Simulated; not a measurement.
**The (210) surface of zinc-blende BAs in its 1x1 cell (cut with top plane As, bottom plane As), relaxed from an ideal cut (the real face may reconstruct), outermost plane spacing 0.54 Å in the ideal cut (one of several cuts of this face), with 1 As a cell over the bulk's ratio**

Method: PBE (plane waves to 420 eV, PAW).

Slab: 21 atoms, As11B10, 10.8 Å thick at the start; k 6x5x1, smearing 0.025 eV, dipole-corrected; all atoms relaxed; no symmetry held; spin-polarised from one start with parallel moments (other orders not tried), no spin-orbit, no U. The slab shows no gap over 0.04 eV on its mesh. The starting moment vanished.

| Item | Value |
|---|---|
| work function of the top face | 4.37 eV |
| ionisation potential (bulk valence edge below the top vacuum level) | 4.79 eV |
| energy released by relaxation | 1.70 eV |
| cost | about 50 core-minutes (a rough figure) |
